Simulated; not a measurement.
Starting structure for a constructed model of the (0001) surface of hcp Re, a layer of Mn in place of the second plane (bottom of the slab: a bare face, its two planes held).

```
CELL_PARAMETERS angstrom
      2.77572     0.00000     0.00000
     -1.38786     2.40385     0.00000
      0.00000     0.00000    27.50000
ATOMIC_POSITIONS crystal
  Re 0.66667 0.33333 0.29893
  Re 0.33333 0.66667 0.38041
  Re 0.66667 0.33333 0.46188
  Re 0.33333 0.66667 0.54335
  Mn 0.66667 0.33333 0.62221
  Re 0.33333 0.66667 0.70107
```

These are PBE (plane waves to 420 eV, PAW) values and carry that method's errors.

Model: 6-atom slab, 11.1 Å thick at the start, 15x15x1 mesh, Fermi-Dirac 0.1 eV, dipole correction, 2 atoms held, the rest relaxed; symmetry of the start imposed; spin-polarised, no spin-orbit, no U. Held atoms (counted from 1): 1, 2.

Task: Which atoms move most when this structure relaxes, how far, and what energy is gained?

Result: the energy falls by 0.25 eV. The run ends with a moment of 0.0 μB a cell. It is one candidate, not shown to be the stable structure of the face. Moves over a fifth of the largest (Å, atoms counted from 1):

| atom | Δx | Δy | Δz |
|---|---|---|---|
| Re6 | 0.00 | 0.00 | -0.29 |

Path of the relaxation:

```csv
step,E − E_final (eV),largest force component (eV/Å)
1,0.249,1.427
2,0.020,0.380
3,0.006,0.104
4,0.003,0.211
5,0.000,0.017
6,0.000,0.017
```
